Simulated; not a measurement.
The parent structure is Au in the fcc (Cu type) structure (space group Fm-3m, No. 225; a = 4.158 Å; relaxed with 0.1 eV smearing). Axes: x, y, z lie along the cube axes.

Calculations: PBE (plane waves to 420 eV, PAW, scalar-relativistic without spin-orbit coupling), earlier PAW set.

A first run, uniaxial strain ε_xx = +1.12 %, gives secant values C11 ≈ 140 GPa and C12 ≈ 130 GPa from its stress. A second run applies biaxial strain +2.67 %, plane normal [001], relaxed out of plane.

**Question.** What does linear elasticity predict for −ε⊥/ε∥ in the second run, and what does the run give?

**Answer.** Linear elasticity: 2 C12/C11 = 1.86. The run gives 1.74; any difference comes from nonlinear terms at these strains and numerical noise.

Whether these cells are dynamically stable was not tested.

The program is an electronic-structure code.
